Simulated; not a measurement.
## C (R-3m): band-edge transport data

Consider the following.

```
C
1.0
   -0.03186     1.74770     1.74770
    1.74770    -0.03186     1.74770
    1.74770     1.74770    -0.03186
C
2
Cartesian
 -0.00141  -0.00141  -0.00141
  0.86730   0.86730   0.86730
```

Calculation: PBE, rigid bands (plane waves, PAW, scalar-relativistic). Condition of this run: uniaxial stress along [111] of 33 GPa (compression positive) (the target of the relaxation). Geometry: cell and atoms relaxed with PBEsol, then loaded as said.

```yaml
band_gap: 4.09 eV
electron conductivity mass (300 K, dilute): 0.41 mₑ
hole conductivity mass (300 K, dilute): 0.45 mₑ
effective density of states N_c (300 K): 6.2e19 cm⁻³
effective density of states N_v (300 K): 9.9e18 cm⁻³
density_of_states_mass_electrons: 1.83 mₑ
density_of_states_mass_holes: 0.54 mₑ
Seebeck coefficient, n-type 1e19 cm⁻³, 300 K: -373 μV/K
best n-type power factor at 300 K for τ = 10 fs (best axis; densities from 1e16 to 1e21 cm⁻³ tried, whether or not they can be reached): 25 μW/(cm·K²) at 3e20 cm⁻³
Seebeck coefficient, p-type 1e19 cm⁻³, 300 K: 257 μV/K
best p-type power factor at 300 K for τ = 10 fs (best axis; densities from 1e16 to 1e21 cm⁻³ tried, whether or not they can be reached): 12.1 μW/(cm·K²) at 3e20 cm⁻³
```

Rigid bands; masses and Seebeck coefficients take one relaxation time τ for all states and one kind of carrier; polarons and phonon drag are left out. Spin-orbit coupling is left out. Geometry: cell and atoms relaxed with PBEsol.
